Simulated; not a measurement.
(AlAs)2/(InAs)4 zinc blende (111) superlattice on InAs

A (111) superlattice of 2 double layers of AlAs and 4 of InAs (both in the zinc blende type), in-plane lattice that of InAs; the cell holds Al2As6In4.

Values marked by level come from PBE (plane waves to 420 eV, PAW); HSE06 (plane waves to 420 eV, PAW). Geometries and values that name no level are of the first. No spin–orbit coupling; PBE gaps are too small against experiment. Its k-point mesh 9×9×2, Fermi–Dirac width 0.01 eV. HSE06 ran on meshes of its own (6×6×1); its edges and gaps are taken over the mesh and over extra points off it, mostly where PBE has its edges.

period: 20.65 Å
in-plane lattice vector: 4.375 Å
strain of bulk AlAs held on this lattice, in plane and along the normal: +8.01 %, then -3.35 %
PBE gap of the superlattice over the mesh and listed points off it: under 0.05 eV, a closing that PBE's small gaps can cause
HSE06 gap of the superlattice over the mesh and listed points off it: 0.51 eV

```
CELL_PARAMETERS angstrom
      4.37499     0.00000     0.00000
     -2.18749     3.78885     0.00000
      0.00000     0.00000    20.65392
ATOMIC_POSITIONS crystal
  Al 0.00000 0.00000 0.99475
  As 0.00000 0.00000 0.11524
  Al 0.33333 0.66667 0.14937
  As 0.33333 0.66667 0.26910
  In 0.66667 0.33333 0.31241
  As 0.66667 0.33333 0.44174
  In 0.00000 0.00000 0.48498
  As 0.00000 0.00000 0.61439
  In 0.33333 0.66667 0.65769
  As 0.33333 0.66667 0.78709
  In 0.66667 0.33333 0.83058
  As 0.66667 0.33333 0.96079
```
